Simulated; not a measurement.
# How the bulk modulus of SiO2 (model structure, started from the tetragonal ZrO2 type, P4₂/nmc, No. 137, 6 atoms in the cell) moves with the method

No measured value is used here.

| level (code) | value (GPa) | cell (Å³/atom) |
|---|---|---|
| LDA | 39.2 | 10.19 |
| PBEsol | 10.2 | 11.44 |
| r²SCAN | 27.0 | 10.89 |

LDA, PBEsol, r²SCAN: the bulk modulus is −V dP/dV from two relaxed cells at ±2 % in volume. Each level is taken at its own relaxed cell. At all three levels the start relaxed into separate SiO2 sheets stacked along c, with each silicon bonded to four oxygens. Changing the volume changes almost only the spacing of the sheets, so these moduli measure the weak contact between sheets, not the stiffness of the Si–O bonds. No dispersion correction was added. Cutoffs differ between the levels. The program's density-functional and Hartree–Fock values are scalar-relativistic unless marked +SOC, with PAW data made under PBE.

A model structure was made by putting elements into a prototype or built by hand; it is no filed structure, need not be a known phase, and can be a saddle point held by its symmetry.

The program is an electronic-structure code.
